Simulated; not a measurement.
Start of a relaxation of (CaSe)7/(PbSe)1 rock salt (110) superlattice on PbSe:

```yaml
crystal:
  lattice:
    - [4.39734, 0.00000, 0.00000]
    - [0.00000, 6.21457, 0.00000]
    - [0.00000, 0.00000, 16.53605]
  atoms:
    - { symbol: Ca, position: [0.00000, 0.00000, 0.00000] }
    - { symbol: Se, position: [0.00000, 0.50000, 0.00000] }
    - { symbol: Ca, position: [0.50000, 0.50000, 0.12386] }
    - { symbol: Se, position: [0.50000, 0.00000, 0.12386] }
    - { symbol: Ca, position: [0.00000, 0.00000, 0.24772] }
    - { symbol: Se, position: [0.00000, 0.50000, 0.24772] }
    - { symbol: Ca, position: [0.50000, 0.50000, 0.37159] }
    - { symbol: Se, position: [0.50000, 0.00000, 0.37159] }
    - { symbol: Ca, position: [0.00000, 0.00000, 0.49545] }
    - { symbol: Se, position: [0.00000, 0.50000, 0.49545] }
    - { symbol: Ca, position: [0.50000, 0.50000, 0.61931] }
    - { symbol: Se, position: [0.50000, 0.00000, 0.61931] }
    - { symbol: Ca, position: [0.00000, 0.00000, 0.74318] }
    - { symbol: Se, position: [0.00000, 0.50000, 0.74318] }
    - { symbol: Pb, position: [0.50000, 0.50000, 0.87159] }
    - { symbol: Se, position: [0.50000, 0.00000, 0.87159] }
```

The numbers are results of PBE (plane waves to 420 eV, PAW), not measurements. Spin–orbit coupling is left out. Its k-point mesh 7×5×2, Fermi–Dirac width 0.01 eV.

Held fixed: cell quantities a, b, angles; free forces relaxed under 0.02 eV/Å.

Problem. What does it relax into, and how much energy is released?

Solution. The energy falls by 0.028 eV, and the end has space group Pmmm, which the start had and the run cannot lower.

```yaml
crystal:
  lattice:
    - [4.39734, 0.00000, 0.00000]
    - [0.00000, 6.21457, 0.00000]
    - [0.00000, 0.00000, 16.61377]
  atoms:
    - { symbol: Ca, position: [0.00000, 0.00000, 0.99855] }
    - { symbol: Se, position: [0.00000, 0.50000, 0.00381] }
    - { symbol: Ca, position: [0.50000, 0.50000, 0.12515] }
    - { symbol: Se, position: [0.50000, 0.00000, 0.12294] }
    - { symbol: Ca, position: [0.00000, 0.00000, 0.24736] }
    - { symbol: Se, position: [0.00000, 0.50000, 0.24832] }
    - { symbol: Ca, position: [0.50000, 0.50000, 0.37159] }
    - { symbol: Se, position: [0.50000, 0.00000, 0.37159] }
    - { symbol: Ca, position: [0.00000, 0.00000, 0.49582] }
    - { symbol: Se, position: [0.00000, 0.50000, 0.49486] }
    - { symbol: Ca, position: [0.50000, 0.50000, 0.61802] }
    - { symbol: Se, position: [0.50000, 0.00000, 0.62024] }
    - { symbol: Ca, position: [0.00000, 0.00000, 0.74462] }
    - { symbol: Se, position: [0.00000, 0.50000, 0.73936] }
    - { symbol: Pb, position: [0.50000, 0.50000, 0.87159] }
    - { symbol: Se, position: [0.50000, 0.00000, 0.87159] }
```
